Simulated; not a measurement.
Base system: Cu₃N (space group Pm-3m, No. 221; a = 3.765 Å).

It is then changed as follows: a negative pressure, −2 GPa.

Levels (PAW): PBEsol (420 eV, scalar-relativistic without spin-orbit coupling); r2SCAN (500 eV, no spin-orbit coupling).

The geometry is relaxed with PBEsol.

| Property | Value |
|---|---|
| PBEsol band gap | 0.07 eV |
| PBEsol smallest direct gap | 0.60 eV |
| PBEsol pressure | -2.00 GPa |

With r2SCAN at the same geometry, the band gap grows by 0.15 eV, from 0.07 eV to 0.22 eV; the hole mass (degenerate bands, along [100]) comes out as 0.13, 0.13, 2.0 mₑ (at R); the smallest direct gap increases by 0.21 eV, from 0.60 eV to 0.81 eV; the pressure goes up by 2.31 GPa (-2.00 GPa → 0.31 GPa).

Single points use the geometry relaxed with PBEsol. Their cutoffs differ, which shifts pressures a little. Load acts through the strain it causes; cell and atoms are relaxed under it. Effective masses come from finite differences of ±0.01 Å⁻¹. No phonon test of stability was made. The final runs are not spin-polarised. A zero or small gap of Cu3N can be the functional's error rather than a property of the material.
